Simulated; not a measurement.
Functionals compared on F on the 1x1 (001) surface of TiAl3 (cut with top plane 2 Al), one in a 2x2 cell, started at the site 'bridge Al-Al (span 2.7 Å)', in the program (plane waves, PAW). The structure was relaxed with PBE; the other rows are single points on it, each with its references at the same level. Cutoff 420 eV (500 eV for r2SCAN).

Model: 41-atom slab, 8.4 Å thick at the start under the adsorbate (thin: gaps and levels are the slab's own), 4x4x1 mesh, Fermi-Dirac 0.1 eV, dipole correction, 16 atoms held, the rest relaxed; held to the start's symmetry, so lower structures may exist; no spin, no spin-orbit, no U, no dispersion correction. At the end it is bonded to 2 Al. In PBE it is, or lies within 0.03 eV of, the lowest of the starts that converged. These notes are the PBE run's. Adsorption energies are against ½ F2(g). A negative adsorption energy means that the adsorbate is more stable on the surface than in its reference.

| functional | adsorption energy (eV) | work function of the top face (eV) | change of the work function (eV) | rough cost of the single point |
|---|---|---|---|---|
| PBE | -4.19 | 4.38 | 0.12 | – |
| RPBE | -4.02 | 4.29 | 0.12 | about 100 core-seconds (a rough figure) |
| r2SCAN | (withheld) | (withheld) | (withheld) | around 4 core-minutes (rough) |

Some entries are withheld; supply them.


- r2SCAN, adsorption energy (eV): -4.48
- r2SCAN, work function of the top face (eV): 4.41
- r2SCAN, change of the work function (eV): 0.13

The program is a quantum-chemistry and plane-wave code.
